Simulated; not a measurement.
The parent structure is Cu in the fcc (Cu type) structure (space group Fm-3m, No. 225; a = 3.5768 Å; relaxed with 0.1 eV smearing). Axes: x, y, z lie along the cube axes.

The values are results of DFT with r2SCAN, PAW potentials and a 500 eV plane-wave cutoff, no spin-orbit coupling, not measurements.

Before the change:

The shortest interatomic distance is 2.529 Å.

Perturbation: uniaxial strain ε_zz = +0.50 %, all other strain components held at zero, atoms relaxed at fixed cell.

Problem. How does this affect the stress?

Solution. The stress (xx, yy, zz, yz, xz, xy; compression positive) is (-0.7, -0.7, -1.0, 0.0, 0.0, 0.0) GPa.

Problem. How does this affect the shortest interatomic distance?

Solution. The shortest interatomic distance is still 2.529 Å.

No phonon test of stability was made. The final runs are not spin-polarised.
